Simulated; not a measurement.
An input for (AlN)4/(GaN)10 zinc blende (110) superlattice on SiC (AlN and GaN held in this type, which need not be the stable form):

Input:
```yaml
crystal:
  lattice:
    - [3.097054772, 0.0, 0.0]
    - [0.0, 4.379786024, 0.0]
    - [0.0, 0.0, 22.749210812]
  atoms:
    - { symbol: Al, position: [0.0, 0.0, 0.0] }
    - { symbol: N, position: [0.5, 0.25, 0.0] }
    - { symbol: Al, position: [0.5, 0.5, 0.0685979] }
    - { symbol: N, position: [0.0, 0.75, 0.0685979] }
    - { symbol: Al, position: [0.0, 0.0, 0.1371958] }
    - { symbol: N, position: [0.5, 0.25, 0.1371958] }
    - { symbol: Al, position: [0.5, 0.5, 0.2057937] }
    - { symbol: N, position: [0.0, 0.75, 0.2057937] }
    - { symbol: Ga, position: [0.0, 0.0, 0.276373] }
    - { symbol: N, position: [0.5, 0.25, 0.276373] }
    - { symbol: Ga, position: [0.5, 0.5, 0.3489339] }
    - { symbol: N, position: [0.0, 0.75, 0.3489339] }
    - { symbol: Ga, position: [0.0, 0.0, 0.4214947] }
    - { symbol: N, position: [0.5, 0.25, 0.4214947] }
    - { symbol: Ga, position: [0.5, 0.5, 0.4940556] }
    - { symbol: N, position: [0.0, 0.75, 0.4940556] }
    - { symbol: Ga, position: [0.0, 0.0, 0.5666164] }
    - { symbol: N, position: [0.5, 0.25, 0.5666164] }
    - { symbol: Ga, position: [0.5, 0.5, 0.6391773] }
    - { symbol: N, position: [0.0, 0.75, 0.6391773] }
    - { symbol: Ga, position: [0.0, 0.0, 0.7117381] }
    - { symbol: N, position: [0.5, 0.25, 0.7117381] }
    - { symbol: Ga, position: [0.5, 0.5, 0.7842989] }
    - { symbol: N, position: [0.0, 0.75, 0.7842989] }
    - { symbol: Ga, position: [0.0, 0.0, 0.8568598] }
    - { symbol: N, position: [0.5, 0.25, 0.8568598] }
    - { symbol: Ga, position: [0.5, 0.5, 0.9294206] }
    - { symbol: N, position: [0.0, 0.75, 0.9294206] }
basis:
  ecutwfc: 420
  ecutrho_ratio: 4
  xc_grid: 2
kpoints:
  mp_grid: { grid: [8, 6, 1] }
hamiltonian:
  xc: pbe
  dispersion: none
  pseudopotentials: { kind: paw }
scf:
  n_extra_bands: 17
  occupations: { method: fermi_dirac, width: 0.01 }
output:
  forces: true
  stress: true
  eigenstates:
    kpoints:
      - [0, 0, 0]
      - [0, 0, 0.5]
      - [0.5, 0.5, 0]
      - [0.5, 0, 0]
      - [0, 0.5, 0]
    e_range: [-4.0, 6.0]
    localisation: true
relax:
  f_tol: 0.02
  max_steps: 60
  cell: { fix: [a, b, angles], stress_tol: 0.08 }
```

These are PBE (plane waves to 420 eV, PAW) values and carry that method's errors. No spin–orbit coupling. Its k-point mesh 8×6×1, Fermi–Dirac width 0.01 eV.

Task: What does the end of the output print (band table and long remarks left out, numbers rounded to eight decimals)?

Result: 
```
SCF converged after 6 iterations
Free energy (F): -45375.152942 eV
Harris-Foulkes:  -45375.152942 eV  (|F-HF|=4.37e-11)
Internal energy: -45375.152942 eV  (E = F + TS)
E sigma→0 (E₀):  -45375.152942 eV
Fermi energy:    10.482678 eV
--- Per-component energies (eV) ---
  E_band       = -1.297282
  E_kinetic    = 3116.849333
  E_local      = -38017.111059  (includes V_loc(G=0)·N_el)
  E_nonlocal   = 4965.692202
  E_hartree    = 18086.931654
  E_xc         = -1698.377989
  E_vxc        = -1777.266042  (∫ρ·V_xc dr)
  E_paw        = -23582.576163  (= ΣΔE_a)
  E_vpaw       = -4463.324149  (= ΣTr[D̂ρ^β])
  E_aug_tail   = 0.000232  (compensation charges beyond the density's cutoff)
  E_ewald      = -8246.561152
  E_smearing   = 0.000000  (= −TS)
  E_closure    = 0.000000  (closes the sum)
  Σ components = -45375.152942   (vs F -45375.152942, Δ=0.00e0)
--- Forces (eV/Å), atoms counted from 1 ---
  atom   1  Al     0.00000000    -0.00188904    -0.01106421
  atom   2  N      0.00000000     0.00427066     0.01125411
  atom   3  Al    0.00000000    -0.00294224    -0.00368226
  atom   4  N     0.00000000     0.00156790     0.00114933
  atom   5  Al    0.00000000    -0.00294224     0.00368226
  atom   6  N     0.00000000     0.00156790    -0.00114933
  atom   7  Al     0.00000000    -0.00188904     0.01106421
  atom   8  N      0.00000000     0.00427066    -0.01125411
  atom   9  Ga     0.00000000     0.00233620     0.01042426
  atom  10  N      0.00000000    -0.00407720    -0.01268214
  atom  11  Ga    0.00000000     0.00363843     0.00002496
  atom  12  N      0.00000000    -0.00410497     0.00320452
  atom  13  Ga     0.00000000     0.00034359    -0.00303864
  atom  14  N     0.00000000     0.00075125     0.00266711
  atom  15  Ga     0.00000000    -0.00057383    -0.00241046
  atom  16  N      0.00000000     0.00076211     0.00165522
  atom  17  Ga     0.00000000    -0.00055291    -0.00059620
  atom  18  N     0.00000000     0.00046881     0.00047259
  atom  19  Ga     0.00000000    -0.00055291     0.00059620
  atom  20  N     0.00000000     0.00046881    -0.00047259
  atom  21  Ga     0.00000000    -0.00057383     0.00241046
  atom  22  N      0.00000000     0.00076211    -0.00165522
  atom  23  Ga     0.00000000     0.00034359     0.00303864
  atom  24  N     0.00000000     0.00075125    -0.00266711
  atom  25  Ga    0.00000000     0.00363843    -0.00002496
  atom  26  N      0.00000000    -0.00410497    -0.00320452
  atom  27  Ga     0.00000000     0.00233620    -0.01042426
  atom  28  N      0.00000000    -0.00407720     0.01268214
  max |Σ_I F_I| component: 2.47e-6 eV/Å
--- Stress (GPa, compression-positive) ---
       13.957576       0.000000       0.000000
        0.000000       9.243057       0.000000
        0.000000       0.000000      -0.017812
  P = ⅓ Tr σ = 7.7276 GPa (77.276 kbar)
--- Relaxed structure (5 steps of the walk, 5 accepted, 1 SCFs on fresh bases) ---
  F+E_penalty+E_count = -45375.15294198 eV   max|allowed force component| = 1.268e-2 eV/Å   (the final SCF, on the basis selected at the relaxed cell)
  cell:  # Å, volume = 307.7719 Å³
    - [3.09705477, 0.0, 0.0]
    - [0.0, 4.37978602, 0.0]
    - [0.0, 0.0, 22.68961475]
  atoms:
    - { symbol: Al, position: [0.0, -0.00361761, -0.00023340] }
    - { symbol: N, position: [0.50000000, 0.24234779, 0.00081072] }
    - { symbol: Al, position: [0.50000000, 0.49578869, 0.06871292] }
    - { symbol: N, position: [0.0, 0.74580391, 0.06830693] }
    - { symbol: Al, position: [0.0, -0.00421131, 0.13708075] }
    - { symbol: N, position: [0.50000000, 0.24580391, 0.13748674] }
    - { symbol: Al, position: [0.50000000, 0.49638239, 0.20602708] }
    - { symbol: N, position: [0.0, 0.74234779, 0.20498296] }
    - { symbol: Ga, position: [0.0, -0.00428538, 0.27653993] }
    - { symbol: N, position: [0.50000000, 0.26030095, 0.27576764] }
    - { symbol: Ga, position: [0.50000000, 0.49579032, 0.34895734] }
    - { symbol: N, position: [0.0, 0.75730266, 0.34915398] }
    - { symbol: Ga, position: [0.0, -0.00358763, 0.42163640] }
    - { symbol: N, position: [0.50000000, 0.25709572, 0.42155431] }
    - { symbol: Ga, position: [0.50000000, 0.49649850, 0.49409730] }
    - { symbol: N, position: [0.0, 0.75703210, 0.49414075] }
    - { symbol: Ga, position: [0.0, -0.00350837, 0.56665339] }
    - { symbol: N, position: [0.50000000, 0.25703836, 0.56662004] }
    - { symbol: Ga, position: [0.50000000, 0.49649163, 0.63914029] }
    - { symbol: N, position: [0.0, 0.75703836, 0.63917363] }
    - { symbol: Ga, position: [0.0, -0.00350150, 0.71169637] }
    - { symbol: N, position: [0.50000000, 0.25703210, 0.71165292] }
    - { symbol: Ga, position: [0.50000000, 0.49641237, 0.78415727] }
    - { symbol: N, position: [0.0, 0.75709572, 0.78423936] }
    - { symbol: Ga, position: [0.0, -0.00420968, 0.85683633] }
    - { symbol: N, position: [0.50000000, 0.25730266, 0.85663969] }
    - { symbol: Ga, position: [0.50000000, 0.49571462, 0.92925374] }
    - { symbol: N, position: [0.0, 0.76030095, 0.93002603] }
```

Cost: around 6 core-minutes (rough).
